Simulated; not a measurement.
# CsPbCl3: energy against strain

CsPbCl3 (cubic perovskite, Pm-3m, 37.737 Å³/atom at rest, cube axes along x, y and z) under a strain ε along a cube axis (axis z), the other axes held. PBE in a plane-wave DFT program (PAW, default set), 420 eV, 6×6×6 Γ-centred mesh, Fermi-Dirac smearing 0.05 eV; ions are relaxed within the symmetry of each cell.

Here s stands for strain and y for E less E0.

| strain (%) | E less E0 (meV/atom) |
|---|---|
| -3.00 | ? |
| -1.20 | 0.88 |
| -0.60 | 0.21 |
| 0.00 | 0.00 |
| 0.60 | 0.20 |
| 1.20 | 0.79 |

The 5 complete rows are fitted with a parabola, y against s. Least squares gives y = -0.003 - 0.0317·s + 0.5813·s². Residuals (row less fit): 0.008, -0.015, 0.003, 0.013, -0.006; standard error 0.016 (degrees of freedom: 2). Twice the quadratic coefficient over the volume, 2 × 0.5813 meV × 10⁴ × 0.1602 / 37.737 Å³, is the elastic constant C11 = 49 ± 1.0 GPa.

Question: Estimate the missing y (s = -3.00); what did the run itself give?

Answer: y = -0.003 - 0.0317 × (-3.0) + 0.5813 × (-3.0)² = 5.324 meV/atom. The calculation gives 5.89 meV/atom, 0.566 meV/atom above the prediction (9.6 % of the range of y in the table). The row lies outside the fitted rows, so this is an extrapolation. From the scatter of the fitted rows alone, a prediction at this place has a standard error of 0.102 meV/atom, so the miss is 5.5 times that.

One order more, fitted to all 11 runs of the series, follows each within 0.01, so the miss is the next term of a smooth law. The primitive cell can neither tilt nor turn polar against its symmetry, as such crystals can under strain. CsPbCl3 is here the ideal cubic form; the compound distorts at low or room temperature. Rows are the converged runs of the series near zero and its far end; series whose fitted rows scatter by over a few per cent of the range, as at a crossing or softening among them, aren't shown in this form. Most that stay on the fit to the last digits aren't either.
